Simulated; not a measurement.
Defect: interstitial Li in KCl (Fm-3m), charge state +1. These are PBE, PAW (plane waves to 420 eV) values and carry that method's errors.

Settings: 64 host sites, the relaxed PBE lattice, the Γ point alone, smearing 0.01 eV, spin-restricted, no image-charge correction. No zero-point or tunnelling terms. The charge state is imposed; whether it is stable for some Fermi level was not computed. Sites that were not tried may lie lower.

Barriers: single points on a 2×2×2 k-point mesh shifted by half a step at the bands' geometries.

Relaxed starting cell (atoms counted from 1):

```yaml
crystal:
  lattice:
    - [12.75682, 0.00000, 0.00000]
    - [0.00000, 12.75682, 0.00000]
    - [0.00000, 0.00000, 12.75682]
  atoms:
    - { symbol: K, position: [0.00002, 0.00033, 0.00003] }
    - { symbol: K, position: [0.99671, 0.99700, 0.50065] }
    - { symbol: K, position: [0.99688, 0.50090, 0.99680] }
    - { symbol: K, position: [0.00071, 0.49880, 0.49865] }
    - { symbol: K, position: [0.50068, 0.99697, 0.99671] }
    - { symbol: K, position: [0.49845, 0.00102, 0.49847] }
    - { symbol: K, position: [0.49831, 0.49883, 0.00081] }
    - { symbol: K, position: [0.51690, 0.51743, 0.51711] }
    - { symbol: Cl, position: [0.25103, 0.00323, 0.00292] }
    - { symbol: Cl, position: [0.24879, 0.99525, 0.50086] }
    - { symbol: Cl, position: [0.24883, 0.50105, 0.99514] }
    - { symbol: Cl, position: [0.26657, 0.48320, 0.48336] }
    - { symbol: Cl, position: [0.74977, 0.00035, 0.00006] }
    - { symbol: Cl, position: [0.74682, 0.00322, 0.49876] }
    - { symbol: Cl, position: [0.74679, 0.49906, 0.00305] }
    - { symbol: Cl, position: [0.75458, 0.50110, 0.50090] }
    - { symbol: K, position: [0.00066, 0.25145, 0.25135] }
    - { symbol: K, position: [0.99670, 0.24938, 0.75295] }
    - { symbol: K, position: [0.99683, 0.75340, 0.24906] }
    - { symbol: K, position: [0.99993, 0.75003, 0.74972] }
    - { symbol: K, position: [0.51693, 0.23297, 0.23264] }
    - { symbol: K, position: [0.49851, 0.25153, 0.74897] }
    - { symbol: K, position: [0.49833, 0.74921, 0.25123] }
    - { symbol: K, position: [0.50063, 0.75338, 0.75302] }
    - { symbol: Cl, position: [0.26673, 0.26696, 0.26709] }
    - { symbol: Cl, position: [0.24879, 0.24914, 0.75463] }
    - { symbol: Cl, position: [0.24876, 0.75499, 0.24893] }
    - { symbol: Cl, position: [0.25097, 0.74710, 0.74685] }
    - { symbol: Cl, position: [0.75459, 0.24928, 0.24904] }
    - { symbol: Cl, position: [0.74685, 0.25133, 0.74692] }
    - { symbol: Cl, position: [0.74684, 0.74712, 0.25107] }
    - { symbol: Cl, position: [0.74968, 0.75005, 0.74977] }
    - { symbol: K, position: [0.25128, 0.00108, 0.25133] }
    - { symbol: K, position: [0.24906, 0.99696, 0.75290] }
    - { symbol: K, position: [0.23264, 0.51734, 0.23280] }
    - { symbol: K, position: [0.25118, 0.49882, 0.74900] }
    - { symbol: K, position: [0.75288, 0.99690, 0.24913] }
    - { symbol: K, position: [0.74963, 0.00034, 0.74976] }
    - { symbol: K, position: [0.74917, 0.49885, 0.25140] }
    - { symbol: K, position: [0.75289, 0.50095, 0.75314] }
    - { symbol: Cl, position: [0.00289, 0.00321, 0.25102] }
    - { symbol: Cl, position: [0.99998, 0.00030, 0.74971] }
    - { symbol: Cl, position: [0.99510, 0.50114, 0.24896] }
    - { symbol: Cl, position: [0.00282, 0.49902, 0.74693] }
    - { symbol: Cl, position: [0.50079, 0.99530, 0.24891] }
    - { symbol: Cl, position: [0.49868, 0.00321, 0.74686] }
    - { symbol: Cl, position: [0.48265, 0.48341, 0.26701] }
    - { symbol: Cl, position: [0.50078, 0.50116, 0.75477] }
    - { symbol: K, position: [0.25135, 0.25151, 0.00062] }
    - { symbol: K, position: [0.23258, 0.23281, 0.51705] }
    - { symbol: K, position: [0.24905, 0.75331, 0.99674] }
    - { symbol: K, position: [0.25124, 0.74925, 0.49851] }
    - { symbol: K, position: [0.75291, 0.24949, 0.99679] }
    - { symbol: K, position: [0.74883, 0.25159, 0.49855] }
    - { symbol: K, position: [0.74964, 0.75003, 0.00008] }
    - { symbol: K, position: [0.75287, 0.75333, 0.50065] }
    - { symbol: Cl, position: [0.00295, 0.25131, 0.00298] }
    - { symbol: Cl, position: [0.99495, 0.24923, 0.50088] }
    - { symbol: Cl, position: [0.00000, 0.75003, 0.99999] }
    - { symbol: Cl, position: [0.00286, 0.74712, 0.49872] }
    - { symbol: Cl, position: [0.50076, 0.24924, 0.99502] }
    - { symbol: Cl, position: [0.48301, 0.26718, 0.48318] }
    - { symbol: Cl, position: [0.49865, 0.74715, 0.00285] }
    - { symbol: Cl, position: [0.50077, 0.75504, 0.50086] }
    - { symbol: Li, position: [0.37476, 0.37514, 0.37517] }
```
Cell charge +1.

End state 1 differs by these moves (Å; atoms that move under 0.08 Å are left out):

```json
[
 {"atom": "5", "element": "K", "Δx": "-0.03", "Δy": "0.05", "Δz": "0.05"},
 {"atom": "6", "element": "K", "Δx": "0.24", "Δy": "-0.23", "Δz": "0.24"},
 {"atom": "7", "element": "K", "Δx": "0.03", "Δy": "0.05", "Δz": "-0.05"},
 {"atom": "8", "element": "K", "Δx": "-0.24", "Δy": "-0.23", "Δz": "-0.24"},
 {"atom": "9", "element": "Cl", "Δx": "-0.03", "Δy": "-0.05", "Δz": "-0.10"},
 {"atom": "10", "element": "Cl", "Δx": "0.23", "Δy": "0.28", "Δz": "-0.22"},
 {"atom": "11", "element": "Cl", "Δx": "0.03", "Δy": "-0.05", "Δz": "0.10"},
 {"atom": "12", "element": "Cl", "Δx": "-0.23", "Δy": "0.28", "Δz": "0.22"},
 {"atom": "14", "element": "Cl", "Δx": "0.10", "Δy": "-0.05", "Δz": "0.03"},
 {"atom": "16", "element": "Cl", "Δx": "-0.10", "Δy": "-0.05", "Δz": "-0.03"},
 {"atom": "19", "element": "K", "Δx": "0.00", "Δy": "-0.09", "Δz": "0.00"},
 {"atom": "21", "element": "K", "Δx": "0.00", "Δy": "0.44", "Δz": "0.00"},
 {"atom": "24", "element": "K", "Δx": "0.00", "Δy": "-0.09", "Δz": "0.00"},
 {"atom": "25", "element": "Cl", "Δx": "0.00", "Δy": "-0.43", "Δz": "0.00"},
 {"atom": "27", "element": "Cl", "Δx": "0.00", "Δy": "-0.13", "Δz": "0.00"},
 {"atom": "33", "element": "K", "Δx": "-0.24", "Δy": "-0.23", "Δz": "-0.24"},
 {"atom": "35", "element": "K", "Δx": "0.24", "Δy": "-0.23", "Δz": "0.24"},
 {"atom": "41", "element": "Cl", "Δx": "-0.10", "Δy": "-0.05", "Δz": "-0.03"},
 {"atom": "43", "element": "Cl", "Δx": "0.10", "Δy": "-0.05", "Δz": "0.03"},
 {"atom": "45", "element": "Cl", "Δx": "-0.23", "Δy": "0.27", "Δz": "0.23"},
 {"atom": "46", "element": "Cl", "Δx": "0.03", "Δy": "-0.05", "Δz": "0.10"},
 {"atom": "47", "element": "Cl", "Δx": "0.23", "Δy": "0.27", "Δz": "-0.23"},
 {"atom": "48", "element": "Cl", "Δx": "-0.03", "Δy": "-0.05", "Δz": "-0.10"},
 {"atom": "50", "element": "K", "Δx": "0.00", "Δy": "0.44", "Δz": "0.00"},
 {"atom": "51", "element": "K", "Δx": "0.00", "Δy": "-0.08", "Δz": "0.00"},
 {"atom": "56", "element": "K", "Δx": "0.00", "Δy": "-0.08", "Δz": "0.00"},
 {"atom": "62", "element": "Cl", "Δx": "0.00", "Δy": "-0.44", "Δz": "0.00"},
 {"atom": "64", "element": "Cl", "Δx": "0.00", "Δy": "-0.13", "Δz": "0.00"},
 {"atom": "65", "element": "Li", "Δx": "0.00", "Δy": "-3.19", "Δz": "0.00"}
]
```

Give the forward and backward barriers to end state 1 at the level PBE, PAW.

forward 0.82 eV, backward 0.82 eV; at the saddle point atom 65 has neighbours 2 Cl at 2.15 Å. The saddle point's order was not checked, and it lies on a symmetry element of the cell, where a band can be held.
